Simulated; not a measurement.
zinc blende ZnSe, (110) cell, strained to HgS (held in plane at the lattice of HgS): strain +4.53 and +4.49 % in plane, -2.64 % along the normal after relaxing.

```
CELL_PARAMETERS angstrom
      4.23747     0.00000     0.00000
      0.00000     5.98996     0.00000
      0.00000     0.00000     3.94691
ATOMIC_POSITIONS crystal
  Zn 0.00000 0.00416 0.00000
  Se 0.50000 0.24584 0.00000
  Zn 0.50000 0.50416 0.50000
  Se 0.00000 0.74584 0.50000
```

Values marked by level come from PBE (plane waves to 420 eV, PAW); r2SCAN (plane waves to 500 eV, PAW); PBE with spin-orbit coupling (plane waves to 420 eV, PAW); HSE06 (plane waves to 420 eV, PAW). Geometries and values that name no level are of the first. Values not marked SOC have no spin–orbit coupling; PBE gaps are too small against experiment. Its k-point mesh 7×5×8, Fermi–Dirac width 0.01 eV. HSE06 ran on meshes of its own (5×4×5); its edges and gaps are taken over the mesh and over extra points off it, mostly where PBE has its edges.

All levels ran on one geometry.

```
level     mesh  gap (eV)  valence edge over the mean potential (eV)  conduction edge (eV)
-------  -----  --------  -----------------------------------------  --------------------
PBE      7×5×8      0.66                                       1.11                  1.77
r2SCAN   7×5×8      1.18                                       0.81                  1.99
HSE06    5×4×5       ___                                        ___                   ___
PBE+SOC  7×5×8      0.60                                       1.17                  1.77
```

### Question
Some entries are withheld; supply them.

### Answer

- HSE06, gap (eV): 1.70
- HSE06, valence edge over the mean potential (eV): 0.51
- HSE06, conduction edge (eV): 2.20
